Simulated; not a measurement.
**What uniaxial strain ε_zz = +2.00 % does to SnTe**

The parent structure is SnTe in the rock salt structure (space group Fm-3m, No. 225; a = 6.235 Å). Axes: x, y, z lie along the cube axes.

One thing is altered: uniaxial strain ε_zz = +2.00 %, all other strain components held at zero, atoms relaxed at fixed cell.

Level of theory: LDA/PAW, no SOC. Settings: 9×9×9 k-points, 0.05 eV Fermi–Dirac smearing.

| quantity | base | changed | shift |
|---|---|---|---|
| space group | Fm-3m (No. 225) | I4/mmm (No. 139) | – |
| shortest interatomic distance | 3.117 Å | 3.117 Å | 0.000 Å |
| energy relative to the base (free energy F) | 0 meV/atom | +5.1 meV/atom | +5.1 meV/atom |
| pressure (mean of the normal stresses, compression positive) | 0.00 GPa | -0.90 GPa | -0.90 GPa |
| stress (xx, yy, zz, yz, xz, xy; compression positive) | – | (-0.06, -0.06, -2.59, 0.00, 0.00, 0.00) GPa | – |

Final structure:

```yaml
crystal:
  lattice:
    - [0.00000, 3.11741, 3.17976]
    - [3.11741, 0.00000, 3.17976]
    - [3.11741, 3.11741, 0.00000]
  atoms:
    - { symbol: Sn, position: [0.00000, 0.00000, 0.00000] }
    - { symbol: Te, position: [0.50000, 0.50000, 0.50000] }
```

Cost of the whole job for the changed cell (relaxation, final SCF and bands): roughly 22 core-seconds.

Spin-orbit coupling, missing from the scalar runs, can matter with Te. No phonon test of stability was made. The zero or small gap of SnTe can change with the level of theory.
